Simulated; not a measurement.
Starting geometry of a relaxation of a model of amorphous Hf18O39La2, as a machine-learned potential (CHGNet) left it. It is a model cell: composition and starting density were chosen by hand, and all elements were melted together.

```
CELL_PARAMETERS angstrom
      9.20781     0.00000     0.00000
      0.00000     9.20781     0.00000
      0.00000     0.00000     9.20781
ATOMIC_POSITIONS crystal
  Hf 0.39817 0.80627 0.45572
  Hf 0.02417 0.13761 0.94457
  Hf 0.39599 0.31808 0.99511
  Hf 0.66142 0.61162 0.55763
  Hf 0.66803 0.27018 0.75939
  Hf 0.83041 0.45578 0.99916
  Hf 0.57627 0.74273 0.15850
  Hf 0.15921 0.04333 0.54926
  Hf 0.03694 0.66214 0.41113
  Hf 0.97174 0.75250 0.77085
  Hf 0.02224 0.35357 0.60638
  Hf 0.94563 0.25474 0.27105
  Hf 0.94176 0.80850 0.11388
  Hf 0.27675 0.57239 0.68950
  Hf 0.22601 0.63745 0.02746
  Hf 0.66175 0.13847 0.11159
  Hf 0.25584 0.02007 0.19815
  Hf 0.80316 0.97967 0.48022
  O  0.84162 0.57332 0.46246
  O  0.20068 0.73581 0.81496
  O  0.60747 0.40471 0.93780
  O  0.46669 0.20888 0.18327
  O  0.05303 0.58168 0.63819
  O  0.75527 0.71419 0.73850
  O  0.89553 0.82947 0.32828
  O  0.24286 0.15204 0.01201
  O  0.53691 0.63154 0.35463
  O  0.80355 0.18617 0.94527
  O  0.26482 0.62444 0.46102
  O  0.27912 0.46314 0.87855
  O  0.98686 0.62402 0.95247
  O  0.18960 0.88390 0.39110
  O  0.62848 0.84903 0.50582
  O  0.76474 0.34380 0.18524
  O  0.98899 0.89105 0.59342
  O  0.46063 0.68691 0.65441
  O  0.75497 0.10266 0.30746
  O  0.70827 0.08153 0.65831
  O  0.08506 0.16427 0.73476
  O  0.23320 0.15976 0.37305
  O  0.01945 0.06490 0.16900
  O  0.68055 0.92055 0.06995
  O  0.44059 0.72014 0.00005
  O  0.95994 0.16505 0.48585
  O  0.35505 0.96556 0.61424
  O  0.04890 0.41210 0.38832
  O  0.44171 0.90157 0.25795
  O  0.24249 0.36487 0.60380
  O  0.01087 0.33486 0.06196
  O  0.52065 0.14594 0.88934
  O  0.07143 0.63906 0.20224
  O  0.17440 0.84910 0.08811
  O  0.85877 0.38952 0.76521
  O  0.33475 0.47290 0.14728
  O  0.95299 0.92205 0.91400
  O  0.58490 0.40370 0.59820
  O  0.76625 0.64677 0.10385
  La 0.37819 0.38467 0.37906
  La 0.55256 0.89965 0.79079
```

Calculation: PBE, scalar-relativistic without spin-orbit coupling (plane waves to 420 eV, PAW). Sampling: the zone centre alone; Fermi-Dirac width 0.02 eV; no spin polarisation. The cell may change its shape at fixed volume.

Cut-offs for bonds: Hf-Hf 3.34 Å, Hf-O 2.92 Å, Hf-La 3.65 Å, O-O 1.58 Å, O-La 3.00 Å, La-La 3.96 Å. Two cations that share two anions don't count as bonded, nor two that share one unless they lie closer than Hf-Hf 3.25 Å, Hf-La 3.55 Å, La-La 3.85 Å.

Q: What does the relaxation do?

A: The energy falls by 9 meV/atom in 12 steps, and the largest force component goes from 0.62 to 0.013 eV/Å. The calculation finished and met its thresholds. Stress components of up to 0.1 GPa stay. Mean coordination at one set of cut-offs (metal atoms count anions alone where O, N, F or Cl are present): Hf 6.39 to 6.56, O 3.33 to 3.38, La 7.50 to 7.00.

Q: How do the atoms move (Å, apart from the cell's own change and a common shift)?

A: 
```
atom     dx     dy     dz
----  -----  -----  -----
O19    0.07  -0.40   0.17
O42    0.21  -0.05   0.28
O40   -0.13   0.08  -0.16
O46    0.19   0.06  -0.09
La58  -0.18   0.07  -0.08
Hf16   0.05  -0.02   0.18
O50   -0.13  -0.01  -0.12
O56   -0.07   0.01   0.15
O25   -0.07  -0.11   0.10
Hf11  -0.14   0.07  -0.02
O24    0.06   0.03  -0.14
O37   -0.01   0.03   0.15
La59  -0.12  -0.03  -0.08
O45    0.04   0.09  -0.10
O48   -0.09  -0.10  -0.03
O41   -0.11  -0.07  -0.02
O22   -0.05  -0.10  -0.06
Hf8    0.04   0.11  -0.04
O54    0.05   0.09  -0.07
O28   -0.07   0.01   0.10
Hf12   0.11   0.01   0.00
O43    0.05   0.10  -0.04
Hf13  -0.04   0.07   0.07
O35    0.09   0.07   0.01
O39   -0.10   0.00  -0.01
O20    0.08   0.04  -0.05
Hf9   -0.01  -0.08  -0.04
Hf18   0.02   0.00   0.08
O52    0.01   0.04  -0.07
O34    0.07  -0.02   0.04
Hf5   -0.05  -0.01   0.06
O44   -0.01   0.07  -0.02
O21   -0.01   0.02   0.07
Hf7    0.00  -0.08   0.00
Hf10   0.04   0.06   0.01
O49    0.07   0.03   0.02
Hf15  -0.03   0.03  -0.06
O36    0.00  -0.02  -0.07
O53    0.01  -0.01   0.07
O32    0.02   0.06  -0.03
O27    0.04  -0.05   0.03
O38    0.04  -0.01   0.06
Hf4    0.02  -0.05  -0.04
Hf2   -0.01   0.03  -0.05
Hf14   0.01  -0.06  -0.01
Hf1    0.03   0.04  -0.04
O23    0.04   0.04   0.00
O47    0.02  -0.04  -0.04
O57    0.01  -0.06   0.00
O26   -0.05  -0.01  -0.01
Hf6    0.02  -0.05   0.01
O55   -0.05   0.01   0.02
Hf17   0.04   0.01  -0.03
O31    0.03   0.01  -0.04
O30    0.00  -0.03  -0.03
O29   -0.01   0.03   0.01
O51   -0.02   0.02  -0.01
O33   -0.02   0.01  -0.01
Hf3    0.01  -0.01  -0.01
```
